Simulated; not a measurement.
**Si, response to strain**

Take Si in the diamond structure (space group Fd-3m, No. 227; a = 5.4021 Å) as the base. Axes: x, y, z lie along the cube axes.

Strains are applied to the cell and any free atomic positions relax; under biaxial strain the out-of-plane vector relaxes too.

Method: LDA, PAW, cutoff 420 eV, no spin-orbit coupling.

Candidates:
(a) biaxial strain +2.50 %, plane normal [111], relaxed out of plane
(b) biaxial strain −0.42 %, plane normal [111], relaxed out of plane
(c) biaxial strain +1.25 %, plane normal [111], relaxed out of plane
(d) biaxial strain −0.83 %, plane normal [111], relaxed out of plane

Notes on the quantities. in-plane stress: mean in-plane stress (compression positive).

Question: Order them by in-plane stress, highest first.

Answer: (d) biaxial strain −0.83 %, plane normal [111], relaxed out of plane (+1.9 GPa), (b) biaxial strain −0.42 %, plane normal [111], relaxed out of plane (+0.9 GPa), (c) biaxial strain +1.25 %, plane normal [111], relaxed out of plane (-2.7 GPa), (a) biaxial strain +2.50 %, plane normal [111], relaxed out of plane (-5.1 GPa)

No phonon test of stability was made.
